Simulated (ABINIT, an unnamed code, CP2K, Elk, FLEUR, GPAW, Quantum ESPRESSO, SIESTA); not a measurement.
# One structure in several programs: VCu₃S₄ (P-43m, 8 atoms in the cell)

Self-consistent single point.

```
CELL_PARAMETERS angstrom
      5.36988     0.00000     0.00000
      0.00000     5.36988     0.00000
      0.00000     0.00000     5.36988
ATOMIC_POSITIONS crystal
  V  0.00000 0.00000 0.00000
  Cu 0.00000 0.50000 0.00000
  Cu 0.50000 0.00000 0.00000
  Cu 0.00000 0.00000 0.50000
  S  0.76292 0.23708 0.76292
  S  0.23708 0.23708 0.23708
  S  0.23708 0.76292 0.76292
  S  0.76292 0.76292 0.23708
```

All programs got the same cell, k-point mesh and kind of occupations (in the unnamed code's words: kpoints.mp_grid.grid = 5 5 5; scf.occupations.method = fermi_dirac; scf.occupations.width = 0.0037 Ry); potentials, basis and cutoffs are each program's usual ones.

```
code                                                                                                                                      model  pressure (GPa)  largest force (eV/Å)  gap on the mesh (eV)  k-points           cutoff
----------------  -----------------------------------------------------------------------------------------------------------------------------  --------------  --------------------  --------------------  --------  ---------------
GPAW                                                                                      PBEsol, GPAW PAW datasets PBEsol (made by gpaw-setup)           -0.91                 0.035                 1.201        10           800 eV
Quantum ESPRESSO                                                          PBEsol, PseudoDojo standard norm-conserving (PBESOL) pseudopotentials           -1.79                 0.085                 1.204        10            95 Ry
unnamed                                                                                                         PBEsol, PAW files made with PBE           -1.71                 0.085                 1.209        10          default
ABINIT                                                                                       PBEsol, PAW (JTH v2.0 PBE PAW, files made for PBE)           -1.49                 0.017                 1.206        10           816 eV
SIESTA            GGA PBEsol, numerical atomic orbitals DZP, PseudoDojo PBEsol standard norm-conserving potentials (rewritten from UPF to PSML)           -2.09                 0.112                 1.221        63      grid 300 Ry
CP2K                                                                 PBEsol, GPW, DZVP-MOLOPT-SR-GTH basis, GTH-PBE potentials (GTH_POTENTIALS)           -0.63                 0.117                 1.230        63      grid 600 Ry
Elk                                                             PBEsol, all-electron FP-LAPW, Elk's shipped species files, default APW+lo basis               –                     –                 1.224        14          default
FLEUR                                                                           PBEsol, all-electron FLAPW (FLEUR), scalar-relativistic valence               –                     –                 1.208        14  Kmax 4.4 1/bohr
```

A dash marks a value that a program does not give, or that is left out as unsure.

Gaps are read on the mesh. Another mesh or the band path gives a smaller gap, so these values are not converged in the mesh.

The spread over the programs that give each value: pressure within 1.46 GPa; largest force within 0.100 eV/Å; gap on the mesh within 0.029 eV.

The starting cell comes from a database of computed structures (which also holds hypothetical and non-ambient phases and stackings), without a prior relaxation at this level. On the unnamed code's run: Another mesh or the band path of this cell gives a smaller gap, so this value is not converged in the mesh.

### Question
Why do the programs differ, and what cannot be compared?

### Answer
Differences of this kind can come from the potentials, where these differ, and from what each basis and cutoff leave unconverged. The valence holds different numbers of electrons (GPAW 70, Quantum ESPRESSO 94, the unnamed code 94, ABINIT 94, SIESTA 94, CP2K 70, FLEUR 70). The zero of total energies and Fermi levels follows the potentials and each program's conventions, so they are not compared here. SIESTA and CP2K use small atom-centred bases, whose incompleteness enters pressures, forces and empty levels differently from a plane-wave cutoff. Elk and FLEUR treat all electrons, but the usual bases taken here (sphere radii, linearisation, local orbitals, empty states) were not tested for convergence, so the values are no reference for the others. The unnamed code's pressure is given at a fixed set of plane waves, as the other plane-wave codes print theirs; with its correction for the finite basis it is -1.64 GPa. The unnamed code's smearing width was typed in Ry to four decimals, so it matches the others to a few per cent. The programs reduce the same mesh by symmetry to different extents, which changes the work and not the result. In the force vectors, GPAW (by 0.087), SIESTA (by 0.164) and CP2K (by 0.168) lie more than 0.08 eV/Å from the median of the plane-wave programs.

Keys are those of the unnamed code.
